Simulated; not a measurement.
Consider a 16-atom cell of (Ta,Al)(N,C) started in the rock salt structure, site fractions Ta 0.500, Al 0.500, N 0.500, C 0.500, short-range order -0.17 in the first shell of the mixed sites (0 is random, a negative value favours unlike neighbours), space group P1 at the end. Its start:

```yaml
crystal:
  lattice:
    - [0.01970, 4.38792, 4.34565]
    - [4.37370, 0.01919, 4.34620]
    - [4.38605, 4.40083, 0.00679]
  atoms:
    - { symbol: Ta, position: [0.00570, 0.99548, 0.99651] }
    - { symbol: Al, position: [0.99098, 0.00113, 0.50009] }
    - { symbol: Al, position: [0.98905, 0.50842, 0.98553] }
    - { symbol: Ta, position: [0.99669, 0.50507, 0.49493] }
    - { symbol: Ta, position: [0.50616, 0.99642, 0.00068] }
    - { symbol: Al, position: [0.48862, 0.97941, 0.47692] }
    - { symbol: Ta, position: [0.49581, 0.50784, 0.99356] }
    - { symbol: Al, position: [0.49890, 0.48157, 0.50414] }
    - { symbol: N, position: [0.25620, 0.24028, 0.26629] }
    - { symbol: N, position: [0.24415, 0.27556, 0.76119] }
    - { symbol: C, position: [0.25037, 0.75172, 0.25413] }
    - { symbol: C, position: [0.25021, 0.75100, 0.74913] }
    - { symbol: N, position: [0.75715, 0.25604, 0.26771] }
    - { symbol: C, position: [0.75101, 0.25136, 0.74961] }
    - { symbol: C, position: [0.75491, 0.74690, 0.24729] }
    - { symbol: N, position: [0.76409, 0.75180, 0.75230] }
```

Method: PBE (plane waves to 420 eV, PAW). No spin–orbit coupling; the runs are not spin-polarised. Its k-point mesh 6×6×6, Fermi–Dirac width 0.05 eV.

Task: Predict the alloy's volume and bond lengths.

Result: 
```
Item                                                                                                                                                                                                    Value
---------------------------  --------------------------------------------------------------------------------------------------------------------------------------------------------------------------------
volume per atom                                                                                                                                                                                      10.20 Å³
C–Ta bonds                                                                                                                                                       2.180 Å on average, from 2.125 to 2.229 (13)
Al–N bonds                                                                                                                                                       2.159 Å on average, from 2.106 to 2.201 (13)
N–Ta bonds                                                                                                                                                       2.208 Å on average, from 2.153 to 2.268 (11)
Al–C bonds                                                                                                                                                       2.129 Å on average, from 2.093 to 2.150 (11)
structure after relaxation   still a slightly distorted rock salt arrangement: each metal atom has six N or C neighbours, and each N or C atom six metal neighbours
```
